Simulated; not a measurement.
# Effect of biaxial strain −2.50 %, plane normal [111], relaxed out of plane on InP

Base system: InP in the zinc blende structure (space group F-43m, No. 216; a = 5.960 Å). Axes: x, y, z lie along the cube axes.

Modification: compressive biaxial strain of 2.50 % in the plane normal to [111], as in epitaxy on a mismatched substrate; the out-of-plane cell vector and the atoms relax.

All numbers come from PBE, scalar-relativistic without spin-orbit coupling. Settings: 10×10×10 k-points, 0.05 eV Fermi–Dirac smearing.

* **Volume per atom**: 25.52 Å³ (base 26.46 Å³)
* **Space group**: R3m (No. 160) (base F-43m (No. 216))
* **Shortest interatomic distance**: 2.544 Å (base 2.581 Å)
* **Energy relative to the base (free energy F)**: +14 meV/atom
* **Pressure (mean of the normal stresses, compression positive)**: 2.32 GPa (base 0.00 GPa)
* **Band gap**: 0.51 eV (base 0.44 eV)
* **Gap character**: direct at Γ (base direct at Γ)
* **Valence-band top at Γ (three highest levels, from the VBM)**: 0.00, 0.00, -0.28 eV (base 0.00, 0.00, 0.00 eV)
* **Valley order (the lowest conduction-band minima on the path, energy above the VBM, named in the base's zone)**: Γ 0.51 eV; L along [1-11] 1.26 eV; X along [100] 1.62 eV; L along [111] 1.72 eV (base Γ 0.44 eV; L along ⟨111⟩ 1.38 eV; X along ⟨100⟩ 1.85 eV)
* **Out-of-plane strain**: +1.45 %
* **Ratio −ε⊥/ε∥**: 0.58
* **Mean in-plane stress (compression positive)**: +3.5 GPa

Cost of the whole job for the changed cell (relaxation, final SCF and bands): roughly 30 core-seconds.

No phonon test of stability was made. k-point labels follow each cell's own Brillouin zone.
